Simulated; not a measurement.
Worked example: self-consistent single point of InSe (R3m, 4 atoms in the cell) in the unnamed code.

Computed with PBEsol, default PAW files made with PBE (plane waves; the unnamed code).

```
CELL_PARAMETERS angstrom
      2.01323     1.16234     8.56548
     -2.01323     1.16234     8.56548
      0.00000    -2.32468     8.56548
ATOMIC_POSITIONS crystal
  In 0.11230 0.11230 0.11230
  In 0.00183 0.00183 0.00183
  Se 0.61971 0.61971 0.61971
  Se 0.82581 0.82581 0.82581
```

Reference input (self-consistent single point, DFT, PBEsol, plane waves, default PAW files made with PBE): basis.ecutwfc = 420 eV; kpoints.mp_grid.grid = 7 7 7; hamiltonian.xc = pbesol; hamiltonian.pseudopotentials = {kind: paw} (the program's default PAW files); scf.occupations.method = fixed. This run's input differs from it in these lines:

Unnamed-code input:
```diff
@@ -18,3 +18,3 @@
 scf:
-  occupations: { method: fixed }
+  occupations: { method: fermi_dirac, width: 1.0 eV }
 output:
```

Output (repeated stretches shortened):

```
SCF iter   1: F=—  HF=-21902.974079 eV  |F-HF|=—  |Δ(HF+E_count)|=         —  Δρ=1.01e-2  dr2=3.37e-1  ethr=1.77e-3  ⟨swp⟩=12.6  Hψ=14123  notcnv=0
all-band conjugate gradients solve this SCF's bands
preconditioner: auto → LDOS
SCF iter   2: F=—  HF=-21902.919589 eV  |F-HF|=—  |Δ(HF+E_count)|=   5.45e-2  Δρ=3.81e-3  dr2=3.71e-2  ethr=5.81e-4  ⟨swp⟩=1.7  Hψ=3062  notcnv=0
SCF iter   3: F=—  HF=-21902.911093 eV  |F-HF|=—  |Δ(HF+E_count)|=   8.50e-3  Δρ=1.61e-3  dr2=6.56e-3  ethr=6.40e-5  ⟨swp⟩=2.0  Hψ=3739  notcnv=0
SCF iter   4: F=—  HF=-21902.909159 eV  |F-HF|=—  |Δ(HF+E_count)|=   1.93e-3  Δρ=2.98e-4  dr2=3.11e-4  ethr=1.13e-5  ⟨swp⟩=2.2  Hψ=3886  notcnv=0
SCF iter   5: F=—  HF=-21902.909127 eV  |F-HF|=—  |Δ(HF+E_count)|=   3.17e-5  Δρ=7.52e-5  dr2=1.02e-5  ethr=5.37e-7  ⟨swp⟩=2.2  Hψ=3821  notcnv=0
SCF iter   6: F=—  HF=-21902.909126 eV  |F-HF|=—  |Δ(HF+E_count)|=   1.64e-6  Δρ=2.67e-5  dr2=1.58e-6  ethr=1.76e-8  ⟨swp⟩=2.0  Hψ=3503  notcnv=0
SCF iter   7: F=-21902.909125 eV  HF=-21902.909125 eV  |F-HF|=5.37e-9  |Δ(HF+E_count)|=   5.04e-7  Δρ=3.53e-6  dr2=1.32e-8  ethr=1.72e-10  ⟨swp⟩=6.2  Hψ=11710  notcnv=0
SCF 1 converged in 7 iterations: F = -21902.909125 eV  dr2 = 1.32e-8
Free energy (F): -21902.909125 eV
Internal energy: -21897.781314 eV  (E = F + TS)
E sigma→0 (E₀):  -21900.345220 eV
Entropy (-TS):   -5.127811 eV (-1281.953 meV/atom)
Fermi energy:    7.130473 eV
--- Forces (eV/Å), atoms counted from 1 ---
  atom   1  In     0.00000000     0.00000000    -0.64943627
  atom   2  In     0.00000000     0.00000000     0.46453822
  atom   3  Se     0.00000000     0.00000000    -0.69382542
  atom   4  Se     0.00000000    -0.00000000     0.87877178
--- Stress (GPa, compression-positive) ---
        4.327698       0.000000       0.000000
        0.000000       4.327698      -0.000000
        0.000000      -0.000000       2.907667
  P = ⅓ Tr σ = 3.8544 GPa (38.544 kbar)
  The stress holds the Pulay correction. Without it, at fixed plane waves, as pw.x and ABINIT print it: P = 3.8267 GPa
```

The run converged in 7 iterations. Against the reference run the free energy drops by 444 meV/atom, the pressure goes from 0.14 to 3.85 GPa and the largest force goes from 0.649 to 0.879 eV/Å.

The starting cell comes from a database of computed structures (which also holds hypothetical and non-ambient phases and stackings), without a prior relaxation at this level. Its lattice was rescaled by up to half a per cent. One atom was moved a little off its site on purpose. The pressure of about 4 GPa comes almost wholly from the 1.0 eV smearing: with fixed occupations the same cell has 0.14 GPa. The unnamed code's pressure includes its estimate of the finite-basis (Pulay) stress. A gap is left out here, as mesh or smearing make it unsure.
